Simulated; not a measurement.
AgBr in the rock salt structure (space group Fm-3m, No. 225)

```yaml
crystal:
  lattice:
    - [0.00000, 2.89217, 2.89217]
    - [2.89217, 0.00000, 2.89217]
    - [2.89217, 2.89217, 0.00000]
  atoms:
    - { symbol: Ag, position: [0.00000, 0.00000, 0.00000] }
    - { symbol: Br, position: [0.50000, 0.50000, 0.50000] }
```

Calculations: r2SCAN/PAW, no SOC. Γ-centred 10×10×10 mesh, Fermi–Dirac width 0.05 eV.

| Property | Value |
|---|---|
| Volume per atom | 24.19 Å³ |
| Density | 6.44 g/cm³ |
| Band gap | 1.29 eV, indirect, L → Γ |
| Electron mass | 0.22 mₑ |
| Lowest conduction-band minima above the VBM | Γ 1.29 eV; X along ⟨100⟩ 2.24 eV |
| Total energy | -5198.857 eV/atom (σ→0; compares only within this code and set-up) |

Masses are band curvatures over ±0.01 Å⁻¹ around the edge. Whether these cells are dynamically stable was not tested.
